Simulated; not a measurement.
The parent structure is TiC in the rock salt structure (space group Fm-3m, No. 225; a = 4.329 Å).

The other end (x = 1) is TiOs in the rock salt structure (space group Fm-3m, No. 225; a hypothetical phase, not in the database extracts checked): 16.46 Å³/atom, gap zero; this end may not be an ambient phase.

Computed with r2SCAN (PAW, without spin-orbit coupling), earlier PAW set.

Base values:

```
Item      Value
--------  -----
Band gap   zero
```

Now apply this change: a fraction x = 0.5 of the C sites is given to Os, ordered in a cell of 4 atoms (symmetry P4/mmm), with the cell relaxed within that symmetry.

Tabulated Pauling electronegativity and covalent radius: C 2.55, 0.76 Å; Os 2.20, 1.44 Å.

Starting cell:

```
Ti2OsC
1.0
    0.00000    -2.36919    -2.36919
    0.00000    -2.36919     2.36919
   -4.73838     0.00000     0.00000
C Os Ti
1 1 2
Cartesian
  0.00000   0.00000   0.00000
 -2.36919  -2.36919   0.00000
 -2.36919   0.00000   0.00000
  0.00000  -2.36919   0.00000
```

Q: Predict the new mean first-shell distances.

A: The mean first-shell distances comes out as C–Ti 2.417 Å (end compound 2.164 Å), Os–Ti 2.417 Å (end compound 2.544 Å). The two are equal by symmetry: in this ordering every atom sits on a fixed site, so the Ti atoms can't move towards C and away from Os.

Q: What does the calculation give for the band gap after the change?

A: The band gap is still zero.

Q: Estimate the effect on the mixing energy.

A: The mixing energy comes out as +0.67 eV/atom (to 0.01 eV only: unlike meshes or grids) (against an end that may be hypothetical).

These are small ordered cells, not random alloys; other orderings at the same x differ. Spin-orbit coupling, missing from the scalar runs, can matter with Os. Stability against distortions was not tested. The final runs are not spin-polarised.
